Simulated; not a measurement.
Structures of equal composition on the (100) surface of germanium: 1 pair of surface atoms bonded, P on one of 2 atoms of the third shell, no caps; 1 pair of surface atoms bonded, P on one of 2 surface atoms, no caps; 1 pair of surface atoms bonded, P on one of 2 atoms under the surface, no caps. The slabs share one bottom face, and each structure is named by its start. These are constructed structures in small cells; real faces may alloy, dewet or reconstruct in larger ones, and not all known structures of the face are among them. Slabs of Ge19PH2 a cell, Fermi-Dirac smearing of 0.025 eV. Bottom of the slabs: built like the top, H on every dangling bond, free. Relaxed from the named starts with such symmetry as they have, on meshes of like density; energies extrapolated to zero smearing; no spin-orbit coupling, no U. Spin-polarised runs are marked in brackets; all of them ended without magnetic moments. Where a second, spin-polarised start was run, the lower counts.

Computed with PBE (plane waves to 420 eV, PAW).

Q: Put the candidates in order of energy per 1x1 cell, lowest first, for PBE.

A: 1 pair of surface atoms bonded, P on one of 2 surface atoms, no caps (0.000 eV [spin start, no net moment], no gap over 0.04 eV on the mesh), 1 pair of surface atoms bonded, P on one of 2 atoms under the surface, no caps (0.070 eV [spin start, no net moment], no gap over 0.04 eV on the mesh), 1 pair of surface atoms bonded, P on one of 2 atoms of the third shell, no caps (0.376 eV [spin start, no net moment], no gap over 0.04 eV on the mesh)
